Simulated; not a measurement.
diamond-type Sn, (001) cell, on its own PBE lattice.

```xyz
4
Lattice="4.7104 0.0000 0.0000 0.0000 4.7104 0.0000 0.0000 0.0000 6.6520" Properties=species:S:1:pos:R:3 pbc="T T T"
Sn     0.0000     0.0000     0.0000
Sn     2.3552     0.0000     1.6630
Sn     2.3552     2.3552     3.3260
Sn     0.0000     2.3552     4.9890
```

Levels used, each named beside its values: PBE (plane waves to 420 eV, PAW); HSE06 (plane waves to 420 eV, PAW). Geometries and values that name no level are of the first. Scalar-relativistic, without spin–orbit coupling. Its k-point mesh 7×7×5, Fermi–Dirac width 0.01 eV. HSE06 ran on meshes of its own (4×4×3); its edges and gaps are taken over the mesh and over extra points off it, mostly where PBE has its edges.

All levels ran on one geometry.

```tsv
level	mesh	gap (eV)	valence edge over the mean potential (eV)	conduction edge (eV)
PBE	7×7×5	closed, bands overlapping by 0.2	–	–
HSE06	4×4×3	…	–	–
```

**Question.** What belongs in the gaps?

**Answer.** 
- HSE06, gap (eV): 0.05
